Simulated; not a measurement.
## Te on the Cd site (broken-bond start) in zinc-blende CdTe

The numbers are results of PBE, PAW (plane waves to 420 eV), not measurements. Details: 64-site cell; 2×2×2 shifted k-points; start: the Cd site; started 0.95 Å off site, one bond broken; no spin–orbit coupling; not converged in cell size.

Neighbours after relaxation, in Å: of the Te atom: Te 2.96, Te 2.96, Te 2.97.

Formation energies E_f are those of the neutral cell. Chemical conditions: Cd-rich (Δμ(Cd) = 0.00 eV, Δμ(Te) = -0.93 eV; only phases computed here count, gases as isolated molecules at 0 K); Te-rich (Δμ(Cd) = -0.93 eV, Δμ(Te) = 0.00 eV; only phases computed here count, gases as isolated molecules at 0 K). Reference phases: Cd: hcp Cd, Te: trigonal Te.

| charge | moment (μB) | largest move off a lattice site (Å) | E_f, Cd-rich (eV) | E_f, Te-rich (eV) |
|---|---|---|---|---|
| 0 | not spin-polarised | 1.02 | 3.11 | 1.25 |

No other site or start that was run ended lower by more than 0.1 eV.

No usable result was obtained for charge +1, −1.
